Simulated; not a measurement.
Cell and atoms of liquid or glassy (it is in mid-quench) germanium telluride (Ge₂₇Te₂₇): The frame is taken from the quench, at a set temperature of 833 K (mean kinetic temperature of the ramp that ends there 898 K), run with the CHGNet potential and a short-range wall. The volume is set by the preparation, not predicted. It is a model cell: composition and starting density were chosen by hand, and all elements were melted together. Levels lie close to the Fermi energy in this frame, and no moments were tried. The stretch lasted under a few ps.

```xyz
54
Lattice="11.6682 0.0000 0.0000 0.0000 11.6682 0.0000 0.0000 0.0000 11.6682" Properties=species:S:1:pos:R:3 pbc="T T T"
Ge     0.8653    11.0507    10.6524
Ge     5.0433     0.3377     3.7329
Ge    10.1485     6.0194     0.4049
Ge     9.5938     1.5538     2.2132
Ge     2.6288     5.0969    11.0616
Ge     3.0298     1.3841     3.2210
Ge     8.8440     8.3387     4.8719
Ge    11.2013     5.3739     7.2053
Ge     3.7829     1.6865     5.5216
Ge     5.0472     8.7537    11.6617
Ge     8.2166     5.3302     9.7117
Ge     1.4887     5.3858     8.8223
Ge     6.1716     0.5207     9.3880
Ge     5.0451     4.1144     8.3487
Ge     5.7036     7.3459     6.3316
Ge    10.7124    11.2157     0.6025
Ge     2.8136     4.4107     5.9126
Ge     0.6280     1.0714     2.4869
Ge     7.0765     3.8743     2.2605
Ge     1.8408    11.3037     6.1859
Ge     9.9664     1.6493     6.9345
Ge     5.9730     0.5506     0.2845
Ge     0.7412     8.0437     7.0188
Ge     0.5558     1.2829     8.9438
Ge     9.5050     6.4896     2.9913
Ge     0.2435    10.2917     4.0350
Ge     9.1036     8.7450    11.3034
Te    11.1300     8.9193     2.1505
Te     3.2281     6.9302     7.6538
Te     6.9673     9.2244     9.3959
Te     3.7365     6.3260     1.4292
Te     2.6926    11.0794     8.5286
Te    10.8272     3.5731     9.0349
Te    10.6690     7.9075     9.5062
Te     0.7645     5.5272     4.4355
Te     8.5468     4.4381     4.6897
Te     0.2520     3.7795     1.5468
Te     4.4666     3.2774     1.7472
Te     9.2959    11.3333     9.5684
Te     0.9160     2.1631     5.7139
Te     5.7387     5.9047    10.4656
Te     7.3928    11.2046     2.1105
Te     7.4980     7.7092     1.3526
Te     7.1060     2.3492     7.7067
Te     3.3342    10.7080     0.9350
Te     8.5073     3.1176    11.4899
Te    10.3302     9.9326     6.1721
Te     2.6723     9.4310     4.5468
Te     2.0995     7.8070    11.2260
Te     3.2809     2.4757     9.8387
Te     5.2767     5.6961     4.3216
Te     8.6924     0.9938     4.7485
Te     5.1691    10.4652     5.8978
Te     8.1528     6.5622     6.9750
```

These are PBE, scalar-relativistic without spin-orbit coupling, PAW (unnamed code default set, large-core Te) (plane waves to 420 eV) values and carry that method's errors. Sampling: one k-point at (1/4, 1/4, 1/4); Fermi-Dirac width 0.1 eV; no spin polarisation. One k-point is coarse where levels lie close to the Fermi energy, as here: forces can move by some tenths of an eV/Å on a denser mesh.

Problem. What static pressure (without the ions' kinetic part) does the frame have on this sampling and cutoff?

Solution. 2.13 GPa

Problem. Which atoms bear the largest forces, and how large is the r.m.s. force component?

Solution. Ge2 (2.52 eV/Å along [0.90, -0.43, -0.05]), Ge6 (2.26 eV/Å along [-0.62, 0.42, -0.67]), Te34 (1.99 eV/Å along [0.74, -0.48, -0.47]), Ge8 (1.87 eV/Å along [-0.12, 0.61, -0.79]), Te28 (1.84 eV/Å along [-0.22, -0.49, -0.84]), Ge9 (1.77 eV/Å along [0.25, 0.21, 0.94]), Ge27 (1.60 eV/Å along [-0.33, 0.94, 0.09]), Ge7 (1.60 eV/Å along [-0.74, -0.51, -0.43]). The r.m.s. component is 0.64 eV/Å.
